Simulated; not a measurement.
Base system: Ca(OH)2 (space group P-3m1, No. 164; a = 3.6233 Å, c = 5.0011 Å; layered).

(Cell as relaxed with PBE.)

Levels (PAW): PBE (420 eV, no spin-orbit coupling); PBEsol (420 eV, without spin-orbit coupling).

Each level relaxes its own structure.

| quantity | PBE | PBEsol |
|---|---|---|
| volume per atom | 11.37 Å³ | 10.47 Å³ |
| lattice parameter a | 3.623 Å | 3.561 Å |
| lattice parameter c | 5.001 Å | 4.768 Å |
| band gap | 4.09 eV | 4.19 eV |
| gap character | direct at Γ | direct at Γ |
| electron mass | 0.55 mₑ along c, 0.48 mₑ across | 0.53 mₑ along c, 0.45 mₑ across |

PBE's volume per atom lies 0.90 Å³ above PBEsol's (8.6 %); PBE's lattice parameter a lies 0.062 Å above PBEsol's (1.7 %); PBE's lattice parameter c lies 0.233 Å above PBEsol's (4.9 %); PBE's band gap lies 0.10 eV below PBEsol's; the two agree on the gap character. Neither level is exact; PBEsol is the comparison here, not a measurement.

Effective masses come from finite differences of ±0.01 Å⁻¹. Whether these cells are dynamically stable was not tested. No dispersion term is included, though the crystal is made of layers, chains or molecules, so its spacings can come out too wide.
